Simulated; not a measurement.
A computed series for CaF2: pressure series

Take CaF2 in the fluorite structure (space group Fm-3m, No. 225) as the base.

```xyz
3
Lattice="0.0000 2.7102 2.7102 2.7102 0.0000 2.7102 2.7102 2.7102 0.0000" Properties=species:S:1:pos:R:3 pbc="T T T"
Ca     0.0000     0.0000     0.0000
F      4.0653     4.0653     4.0653
F      1.3551     1.3551     1.3551
```

Cell and atoms are relaxed at each pressure.

Computed with PBEsol, PAW, 420 eV (no spin-orbit coupling).

Notes on the quantities. band gap: an upper bound in every row, as band edges were sought only at sampled k-points; in the base, an edge found on the path is not a true extremum.

```tsv
case	band gap	density
base	7.25 eV	3.26 g/cm³
pressure −2 GPa	7.11 eV	?
pressure −1 GPa	7.18 eV	3.22 g/cm³
pressure 0.3 GPa	7.27 eV	3.27 g/cm³
pressure 0.7 GPa	7.29 eV	3.28 g/cm³
pressure 1.5 GPa	7.35 eV	3.31 g/cm³
pressure 3 GPa	7.44 eV	3.36 g/cm³
pressure 5 GPa	7.55 eV	3.43 g/cm³
pressure 7.5 GPa	7.69 eV	3.50 g/cm³
pressure 10 GPa	7.81 eV	3.58 g/cm³
```

Question: Fill in the withheld entries from the trend.

Answer: 
- pressure −2 GPa, density: 3.18 g/cm³

Load acts through the strain it causes; cell and atoms are relaxed under it. No phonon test of stability was made. No other phases were tried under pressure. The base started in Pca2_1 and relaxed to Fm-3m at this level.
